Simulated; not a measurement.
Band structure of a (001) slab of Si2Ni (cut from a parent of space group no. 225; 12 atoms in the cell).

```yaml
crystal:
  lattice:
    - [3.80870, 0.00000, 0.00000]
    - [-3.80870, 3.80870, 0.00000]
    - [0.00000, 0.00000, 19.42600]
  atoms:
    - { symbol: Ni, position: [0.01177, 0.00586, 0.46657] }
    - { symbol: Ni, position: [0.01399, 0.51313, 0.32604] }
    - { symbol: Ni, position: [0.99701, 0.99848, 0.73694] }
    - { symbol: Ni, position: [0.02392, 0.50571, 0.60436] }
    - { symbol: Si, position: [0.48549, 0.99621, 0.39643] }
    - { symbol: Si, position: [0.50216, 0.50358, 0.39596] }
    - { symbol: Si, position: [0.47619, 0.49169, 0.25709] }
    - { symbol: Si, position: [0.51884, 0.00819, 0.25966] }
    - { symbol: Si, position: [0.48197, 0.98480, 0.67240] }
    - { symbol: Si, position: [0.49250, 0.49018, 0.67427] }
    - { symbol: Si, position: [0.50968, 0.51067, 0.53554] }
    - { symbol: Si, position: [0.48647, 0.99152, 0.53609] }
```

Level of theory: LDA (PW92), PAW files made with PBE (plane waves).

Settings: basis.ecutwfc = 420 eV; kpoints.mp_grid.grid = 10 7 1; hamiltonian.xc = lda; hamiltonian.pseudopotentials = {kind: paw} (the program's default PAW files); scf.occupations.method = fermi_dirac; scf.occupations.width = 0.1 eV; kpoints.band_path.path = [[0.5, 0.0, 0.0], [0.0, 0.0, 0.0], [0.0, 0.5, 0.0], [0.5, 0.0, 0.0]]; kpoints.band_path.npoints = 10.

The starting cell comes from a database of computed structures (which also holds hypothetical and non-ambient phases and stackings), without a prior relaxation at this level. The slab is cut from that crystal, and its faces are unrelaxed. Its atoms were displaced at random. Spin polarisation is off. The two faces of this cut differ, and no dipole correction was used.

Levels in eV from the Fermi level, bands 49 to 56:
```tsv
point	49	50	51	52	53	54	55	56
M	-1.65	-1.62	-1.60	-1.55	-1.18	-1.14	0.87	0.88
Γ	-0.33	-0.32	-0.27	-0.18	0.58	0.83	1.27	1.28
X	-1.06	-0.70	-0.62	0.40	1.12	1.34	1.35	1.57
```

Bands cross the Fermi level along this path, so the cell is metallic at this level.

Keys are those of the program.
